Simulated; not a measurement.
H on monolayer 1H WS2, one in a 3x3 cell, energies for each (79.2 Å²). Energies are against ½ H2(g), without zero-point or thermal terms; each row is named by its start.

These are PBE (plane waves to 420 eV, PAW) values and carry that method's errors.

Set-up: 28 atoms; mesh 2x2x1; 0.01 eV smearing; dipole correction on; 1 atoms held, the rest relaxed; each run with such symmetry as its start has; spin-polarised, no spin-orbit, no U, no dispersion correction.

A negative adsorption energy means that the adsorbate is more stable on the surface than in its reference. Heights count from the host atoms within 0.3 Å of the top one. Moments of ungapped slabs depend on the mesh, and so can differences of a few hundredths of an eV between sites.

```json
[
 {"starting site": "top S", "E_ads (eV)": "(withheld)", "height (Å)": "1.42", "nearest host atom (Å)": "S 1.44", "bonded to": "S", "change of the vacuum step (eV)": "(withheld)", "lateral drift (Å)": "0.0", "moment (μB)": "0.5"},
 {"starting site": "over W at depth 1.6 Å (the adsorbate is not bonded to the surface)", "E_ads (eV)": "2.26", "height (Å)": "3.12", "nearest host atom (Å)": "S 3.62", "bonded to": "none within bonding distance", "change of the vacuum step (eV)": "0.00", "lateral drift (Å)": "0.0", "moment (μB)": "1.0"},
 {"starting site": "hollow S-S-S (the adsorbate is not bonded to the surface)", "E_ads (eV)": "2.21", "height (Å)": "1.00", "nearest host atom (Å)": "S 2.05", "bonded to": "none within bonding distance", "change of the vacuum step (eV)": "-0.04", "lateral drift (Å)": "0.0", "moment (μB)": "1.0"},
 {"starting site": "bridge S-S (span 3.2 Å)", "E_ads (eV)": "2.14", "height (Å)": "0.92", "nearest host atom (Å)": "S 1.79", "bonded to": "2 S", "change of the vacuum step (eV)": "-0.10", "lateral drift (Å)": "0.4", "moment (μB)": "1.0"}
]
```

Task: What belongs in the gaps?

Result: 
- top S, E_ads (eV): 2.16
- top S, change of the vacuum step (eV): -0.30
